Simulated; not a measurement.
# C: pressure 22.5 GPa

Take C in the diamond structure (space group Fd-3m, No. 227; a = 3.572 Å) as the base.

Modification: a hydrostatic pressure of 22.5 GPa.

Level of theory: PBE (plane waves to 420 eV, PAW, no SOC). k-mesh 16×16×16 (Γ-centred); smearing 0.05 eV (Fermi–Dirac).

```csv
quantity,base,changed,shift
volume per atom,5.69 Å³,5.43 Å³,-0.26 Å³
density,3.50 g/cm³,3.67 g/cm³,+0.17 g/cm³
lattice parameter a,3.572 Å,3.515 Å,-0.0562 Å
shortest interatomic distance,1.547 Å,1.522 Å,-0.0243 Å
enthalpy H = E + PV relative to the base's energy,–,+0.78 eV/atom,–
band gap,4.13 eV,4.24 eV,+0.11 eV
width of the top valence band,8.29 eV,8.71 eV,+0.42 eV
electron mass,"1.7 mₑ along k, 0.29 mₑ across (off the special points)","1.6 mₑ along k, 0.29 mₑ across (off the special points)",–
"valley order (the lowest conduction-band minima on the path, energy above the VBM, named in the base's zone)","a point along ⟨100⟩, about 1.2 Å⁻¹ from Γ 4.13 eV","a point along ⟨100⟩, about 1.2 to 1.3 Å⁻¹ from Γ 4.24 eV",–
```

Load acts through the strain it causes; cell and atoms are relaxed under it. Masses are band curvatures over ±0.01 Å⁻¹ around the edge. Along k means along the line from Γ to the band edge. Whether these cells are dynamically stable was not tested. No other phases were tried under pressure.

The program is an electronic-structure code.
